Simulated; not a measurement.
Cubic perovskite RbCaF3 (cubic form, which distorts at low temperature), treated with PBEsol (plane waves, PAW).

Settings: plane-wave cutoff 520 eV, 8×8×8 k mesh, Fermi–Dirac smearing 0.01 eV, scalar-relativistic PAW data made under PBE.

Pressure at four volumes; x = ln(V/17.464 Å³). One pressure is withheld.

```csv
V (Å³/atom),x,P (GPa)
16.416,-0.0619,3.77
17.464,0.0000,0.00
18.163,0.0392,-1.89
18.512,0.0583,?
```

Pass a parabola P(x) through the three rows shown, estimate the bulk modulus and its pressure derivative near zero pressure, and predict the withheld pressure.

Slopes between the rows: (0.00 − (3.77))/(0.0000 − (-0.0619)) = -60.90 and (-1.89 − (0.00))/(0.0392 − (0.0000)) = -48.21 GPa. Their difference over the span 0.1011 is c = 12.69/0.1011 = 125.5 GPa, so P(x) = 3.77 + (-60.90)(x − (-0.0619)) + 125.5 (x − (-0.0619))(x − (0.0000)). At the middle row B = −dP/dx = −[-60.90 + 125.5 × 0.0619] = 53.1 GPa, and B′ = dB/dP = 2c/B = 4.7. At x = 0.0583 the parabola gives -2.67 GPa; the run gives -2.68 GPa. The Birch–Murnaghan fit to the energies at all volumes has B0 = 52.7 GPa and B′ = 4.7.

Note: the relaxation could not lower the start's symmetry, so the cell can be a saddle point above a distorted one.

The program is a code for electronic structure.
